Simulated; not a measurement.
This concerns the energy of the reaction as written. Reaction: 2 cell B → cell A. A negative value means that the right-hand side lies lower.

Cell A: a sheet of composition Au2 laid out as a (111) plane of Au (fcc, Fm-3m), 2 atoms, hexagonal cell of 2.94 Å (7.5 Å²), symmetry P-3m1 within 0.02 Å, 2.5 Å thick under 16 Å of vacuum, in-plane vectors held at the crystal's; planes from bottom to top: Au × 2; all atoms within 0.5 Å of the crystal's sites, in a cell too small to show a reconstruction; a model cell; spin state with PBE: run without spin, k-point mesh 18×18×1.
```
Au
1.0
    2.94026     0.00000     0.00000
   -1.47013     2.54634     0.00000
    0.00000     0.00000    18.40094
Au
2
Direct
  0.00000   0.00000   0.43266
  0.33333   0.66667   0.56734
```

Cell B: a sheet of composition Au laid out as a (111) plane of Au (fcc, Fm-3m), 1 atom, hexagonal cell of 2.94 Å (7.5 Å²), symmetry P6/mmm within 0.02 Å, 0.0 Å thick under 16 Å of vacuum, in-plane vectors held at the crystal's; planes from bottom to top: Au; all atoms within 0.5 Å of the crystal's sites, in a cell too small to show a reconstruction; a model cell; spin state with PBE: run without spin, k-point mesh 18×18×1.
```
CELL_PARAMETERS angstrom
      2.94026     0.00000     0.00000
     -1.47013     2.54634     0.00000
      0.00000     0.00000    16.00000
ATOMIC_POSITIONS crystal
  Au 0.00000 0.00000 0.50000
```

All numbers come from an electronic-structure code, plane waves with PAW, its PAW set soft_1, cutoff 420 eV, 500 eV for r2SCAN. The structures are at rest with PBE, within the held lattices; other levels are single points on them. Neutral cells; Fermi-Dirac smearing of at most 0.10 eV in the solids, energies taken to zero width. The lattices are those relaxed with PBE or held as stated, so at other levels the solids can be strained, which adds to the spread. A dispersion term (D3(BJ), or D4 for r2SCAN) was computed beside these levels and is taken off wherever the name lacks it. Nuclei at rest; no vibrational terms. The runs are scalar-relativistic, without spin-orbit coupling. Cell A has symmetry P-3m1 within 0.02 Å and got no random move, so less symmetric positions, which may lie lower, weren't tried. Cell B has a single atom, so at its held lattice there are no other positions to try.

Task: Predict the value from r2SCAN.

Result: -0.47 eV, for 2 cell B → cell A.

Task: List the value at the remaining levels and say how far they part.

Result: 
```tsv
Method	value (eV)	less r2SCAN
PBE	-0.30	0.17
```

The levels shown span 0.17 eV, from r2SCAN (-0.47) to PBE (-0.30).
